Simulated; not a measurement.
Amorphous carbon (C100)

A CHGNet melt-quench gave the starting glass, which DFT then relaxed. The hot cell started wider than the set density and was brought back towards it in steps. It is the lowest in DFT energy of 2 quenches. It is a model cell: composition and starting density were chosen by hand, and all elements were melted together. The geometry includes D3(BJ) dispersion. It was annealed in between by ab initio MD, 121 steps of 1.0 fs from 2475 K.

Computed with PBE-D3(BJ), scalar-relativistic without spin-orbit coupling (plane waves to 420 eV, PAW). Geometry, pressure, stress and energy are those of the PBE run. Its sampling: a 2×2×2 Γ-centred mesh; Fermi-Dirac width 0.01 eV; collinear spin, started from moments on atoms (at the end a net moment of 0.1 μB, with unpaired spins of both signs, a broken-symmetry state; no other order was tried). In the spin-polarised cell the level spacing at the Fermi energy can part levels of unlike spin. The levels at the Fermi energy are partly filled. A closed spacing in one fast-quenched cell at PBE doesn't show the material to be a metal.

The number of atoms in the cell is 100. The density (volume relaxed, with D3(BJ)) comes out as 2.27 g/cm³ and the volume per atom comes out as 8.77 Å³. The pressure on a 2×2×2 Γ-centred mesh is -0.04 GPa. The largest force and stress component on that mesh (the relaxation ran on one k-point at (1/4, 1/4, 1/4)) is 0.33 eV/Å and 5.0 GPa, the energy relative to graphite (lowest mix at this level among the phases computed, not always the ambient ones) is 0.646 eV/atom and the level spacing at the Fermi energy on a 2×2×2 Γ-centred mesh (PBE) is within the smearing (under twice its width). The net moment comes out as 0.06 μB (unpaired spins of both signs, a broken-symmetry state).

Neighbours within C-C 1.80 Å count as bonded.

- Mean coordination of C = 3.12 (3 with 2, 82 with 3, 15 with 4)
- Mean C-C bond = 1.464 Å (spread 0.077 Å, 156 counted)
- Bond angle at C = mean 116.8°, spread 13.2°

Its density started from a set value of 2.30 g/cm³. Cooling (nominally 820 K/ps over its main leg) ran many orders faster than in experiment, which tends to leave more defects and strain. A cell of this size samples the disorder only roughly. The volume was free in the relaxation, at fixed shape. Stress components on the final sampling reach 5.0 GPa. On a 2×2×2 Γ-centred mesh force components of up to 0.33 eV/Å stay, since the relaxation ran on one k-point at (1/4, 1/4, 1/4).
